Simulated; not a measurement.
Pressure series in EuO

The parent structure is EuO in the rock salt structure (space group Fm-3m, No. 225; ferromagnetic).

```xyz
2
Lattice="0.0000 2.5234 2.5234 2.5234 0.0000 2.5234 2.5234 2.5234 0.0000" Properties=species:S:1:pos:R:3 pbc="T T T"
O      0.0000     0.0000     0.0000
Eu     2.5234     2.5234     2.5234
```

Cell and atoms are relaxed at each pressure.

All numbers come from r2SCAN, without spin-orbit coupling.

| variant | density | shortest interatomic distance |
|---|---|---|
| base | 8.68 g/cm³ | 2.523 Å |
| pressure −2 GPa | 8.51 g/cm³ | 2.540 Å |
| pressure −1 GPa | 8.59 g/cm³ | 2.532 Å |
| pressure 0.3 GPa | 8.70 g/cm³ | 2.521 Å |
| pressure 0.7 GPa | 8.74 g/cm³ | 2.518 Å |
| pressure 1.5 GPa | 8.80 g/cm³ | 2.512 Å |
| pressure 3 GPa | 8.92 g/cm³ | 2.501 Å |
| pressure 5 GPa | 9.06 g/cm³ | 2.487 Å |
| pressure 7.5 GPa | 9.23 g/cm³ | 2.472 Å |
| pressure 10 GPa | 9.40 g/cm³ | 2.457 Å |

The magnetic state is the one reached from the starting moments; the real material's order can differ, and small cells can't hold many antiferromagnetic ones. The state of the 4f shell was not checked for lower solutions. Load acts through the strain it causes; cell and atoms are relaxed under it. No phonon test of stability was made. Competing high-pressure phases were not computed. No Hubbard U is applied, and correlation can decide whether such a compound is a metal.
